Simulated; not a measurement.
Be2C (antifluorite type), cell Be64C32, with the crystal as the starting point [in the run: it stayed crystalline; mean temperature 1738 K (target 1720 K)]; MD at a mean temperature of 1738 K and a mean pressure of 0.1 GPa, 2.1 ps sampled (in preparation the cell's shape was held), k-points: Γ only, no spin polarisation or spin-orbit coupling.

Prepared at the same level. On the run's last frame a denser k-mesh moved the forces by 0.067 eV/Å rms, the static pressure by -0.50 GPa and the free energy by -33 meV/atom, which is about how far such values are converged. Warnings of the run: stress scf threshold loose, symmetry auto disabled.

Task: Predict the first peak of g(C-C); coordination of Be (bonds up to Be-Be 2.66, Be-C 2.82 Å); first peak of g(Be-Be); C-Be-C angle from the program with PBE.

Result: 
| Item | Value |
|---|---|
| first peak of g(C-C) | 3.14 Å, height 5.5 |
| coordination of Be (bonds up to Be-Be 2.66, Be-C 2.82 Å) | 10.07 (10-fold 81 %, 11-fold 11 %, 9-fold 6 %) |
| first peak of g(Be-Be) | 2.20 Å, height 2.5 |
| C-Be-C angle | mean 109°, spread 9°, most frequent near 110° |
